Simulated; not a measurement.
## V_In (zinc-blende InP host)

These are PBE, PAW (plane waves to 420 eV) values and carry that method's errors. A 2×2×2 supercell of 64 sites was used; the energies come from a 2×2×2 shifted sampling of its zone. Site at the start: the In site. Finite-size correction: monopole term and site-potential alignment. Dielectric constants: PBE linear response of the host. Host gap at this level: 0.44 eV. A cell of this size leaves errors of a few tenths of an eV. PBE underestimates the host's gap, which shifts levels and can delocalise carriers. Spin–orbit coupling is left out, which matters for these heavy elements. Each state is the lowest found from its start.

Formation energies E_f are given with the Fermi level at the valence-band maximum. Chemical conditions: In-rich (Δμ(In) = 0.00 eV; only phases computed here count, gases as isolated molecules at 0 K); P-rich (Δμ(In) = -0.49 eV; only phases computed here count, gases as isolated molecules at 0 K). Reference phases: In: tetragonal indium.

Charges from +1 to −3 were run; one beyond them could lie lower near a band edge.

```tsv
charge	moment (μB)	largest move off a lattice site (Å)	image correction with alignment (eV)	E_f, In-rich (eV)	E_f, P-rich (eV)	above the lowest spin state (eV)
+1†	not spin-polarised	0.20	-0.26	–	–	0.00
+1†	0.0	0.20	-0.26	–	–	0.00
0†	1.0	0.21	0.00	4.23	3.75	0.00
−1†	2.0	0.21	0.38	–	–	0.00
−1†	not spin-polarised	0.24	0.39	–	–	0.09
−2†	1.0	0.27	0.92	–	–	0.00
−3†	not spin-polarised	0.29	1.60	–	–	0.00
```

† Not settled in this cell, so no level is given: charge +1: a level filled in part, carriers not clearly localised, level within 0.1 eV of a band edge or past it; charge 0: a level filled in part, carriers not clearly localised, level within 0.1 eV of a band edge or past it; charge −1: a level filled in part; charge −2: a level filled in part, level within 0.1 eV of a band edge or past it; charge −3: level within 0.1 eV of a band edge or past it.

Starting moments that weren't kept: charge +1 began with 2 μB and ended with 0.0. Charge 0 was started from 1 μB only. A 3 μB state, with the three electrons of the vacancy's level parallel, wasn't tried and could lie lower, and the carriers aren't clearly localised, so the neutral formation energies are rough.

Flagged in the runs: a doubtful potential alignment.

All states together cost roughly 8 core-hours.
